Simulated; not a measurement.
**(SrTe)4/(BaS)2 rock salt (001) superlattice on BaS**

A (001) superlattice of 4 layers of SrTe and 2 of BaS (both in the rock salt type), in-plane lattice that of BaS; the cell holds Sr4Te4Ba2S2.

Calculation: PBE (plane waves to 420 eV, PAW). Spin–orbit coupling is left out; with elements this heavy it can move edges by tenths of an eV. Its k-point mesh 5×5×1, Fermi–Dirac width 0.01 eV.

| Item | Result |
|---|---|
| period | 20.06 Å |
| in-plane lattice vector | 4.546 Å |
| strain of bulk SrTe held on this lattice, in plane and along the normal | -4.34 %, then +1.26 % |
| PBE gap of the superlattice over the mesh and listed points off it | 1.36 eV |

```xyz
12
Lattice="4.5457 0.0000 0.0000 0.0000 4.5457 0.0000 0.0000 0.0000 20.0577" Properties=species:S:1:pos:R:3 pbc="T T T"
Sr     0.0000     0.0000    -0.0797
Te     2.2728     2.2728     0.0953
Sr     2.2728     2.2728     3.4716
Te     0.0000     0.0000     3.3843
Sr     0.0000     0.0000     6.7844
Te     2.2728     2.2728     6.8717
Sr     2.2728     2.2728    10.3357
Te     0.0000     0.0000    10.1607
Ba     0.0000     0.0000    13.6001
S      2.2728     2.2728    13.4948
Ba     2.2728     2.2728    16.7136
S      0.0000     0.0000    16.8189
```
